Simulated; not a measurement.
Start of a relaxation of (ZnSe)6/(ZnTe)6 zinc blende (001) superlattice on ZnTe:

```yaml
crystal:
  lattice:
    - [4.36992, 0.00000, 0.00000]
    - [0.00000, 4.36992, 0.00000]
    - [0.00000, 0.00000, 34.83600]
  atoms:
    - { symbol: Zn, position: [0.00000, 0.00000, 0.00000] }
    - { symbol: Se, position: [0.50000, 0.00000, 0.03898] }
    - { symbol: Zn, position: [0.50000, 0.50000, 0.07797] }
    - { symbol: Se, position: [0.00000, 0.50000, 0.11695] }
    - { symbol: Zn, position: [0.00000, 0.00000, 0.15593] }
    - { symbol: Se, position: [0.50000, 0.00000, 0.19491] }
    - { symbol: Zn, position: [0.50000, 0.50000, 0.23390] }
    - { symbol: Se, position: [0.00000, 0.50000, 0.27288] }
    - { symbol: Zn, position: [0.00000, 0.00000, 0.31186] }
    - { symbol: Se, position: [0.50000, 0.00000, 0.35084] }
    - { symbol: Zn, position: [0.50000, 0.50000, 0.38983] }
    - { symbol: Se, position: [0.00000, 0.50000, 0.42881] }
    - { symbol: Zn, position: [0.00000, 0.00000, 0.46779] }
    - { symbol: Te, position: [0.50000, 0.00000, 0.51214] }
    - { symbol: Zn, position: [0.50000, 0.50000, 0.55649] }
    - { symbol: Te, position: [0.00000, 0.50000, 0.60084] }
    - { symbol: Zn, position: [0.00000, 0.00000, 0.64519] }
    - { symbol: Te, position: [0.50000, 0.00000, 0.68955] }
    - { symbol: Zn, position: [0.50000, 0.50000, 0.73390] }
    - { symbol: Te, position: [0.00000, 0.50000, 0.77825] }
    - { symbol: Zn, position: [0.00000, 0.00000, 0.82260] }
    - { symbol: Te, position: [0.50000, 0.00000, 0.86695] }
    - { symbol: Zn, position: [0.50000, 0.50000, 0.91130] }
    - { symbol: Te, position: [0.00000, 0.50000, 0.95565] }
```

Method: PBE (plane waves to 420 eV, PAW). Spin–orbit coupling is left out. Its k-point mesh 6×6×1, Fermi–Dirac width 0.01 eV.

Held fixed: cell quantities a, b, angles; free forces relaxed under 0.02 eV/Å.

Task: What does it relax into, and how much energy is released?

Result: The energy falls by 0.081 eV, and the end has space group P-4m2, which the start had and the run cannot lower.

```yaml
crystal:
  lattice:
    - [4.36992, 0.00000, 0.00000]
    - [0.00000, 4.36992, 0.00000]
    - [0.00000, 0.00000, 34.12176]
  atoms:
    - { symbol: Zn, position: [0.00000, 0.00000, 0.00494] }
    - { symbol: Se, position: [0.50000, 0.00000, 0.04353] }
    - { symbol: Zn, position: [0.50000, 0.50000, 0.08174] }
    - { symbol: Se, position: [0.00000, 0.50000, 0.11974] }
    - { symbol: Zn, position: [0.00000, 0.00000, 0.15780] }
    - { symbol: Se, position: [0.50000, 0.00000, 0.19585] }
    - { symbol: Zn, position: [0.50000, 0.50000, 0.23390] }
    - { symbol: Se, position: [0.00000, 0.50000, 0.27194] }
    - { symbol: Zn, position: [0.00000, 0.00000, 0.30999] }
    - { symbol: Se, position: [0.50000, 0.00000, 0.34805] }
    - { symbol: Zn, position: [0.50000, 0.50000, 0.38605] }
    - { symbol: Se, position: [0.00000, 0.50000, 0.42426] }
    - { symbol: Zn, position: [0.00000, 0.00000, 0.46286] }
    - { symbol: Te, position: [0.50000, 0.00000, 0.50783] }
    - { symbol: Zn, position: [0.50000, 0.50000, 0.55290] }
    - { symbol: Te, position: [0.00000, 0.50000, 0.59817] }
    - { symbol: Zn, position: [0.00000, 0.00000, 0.64340] }
    - { symbol: Te, position: [0.50000, 0.00000, 0.68865] }
    - { symbol: Zn, position: [0.50000, 0.50000, 0.73390] }
    - { symbol: Te, position: [0.00000, 0.50000, 0.77914] }
    - { symbol: Zn, position: [0.00000, 0.00000, 0.82439] }
    - { symbol: Te, position: [0.50000, 0.00000, 0.86963] }
    - { symbol: Zn, position: [0.50000, 0.50000, 0.91489] }
    - { symbol: Te, position: [0.00000, 0.50000, 0.95996] }
```
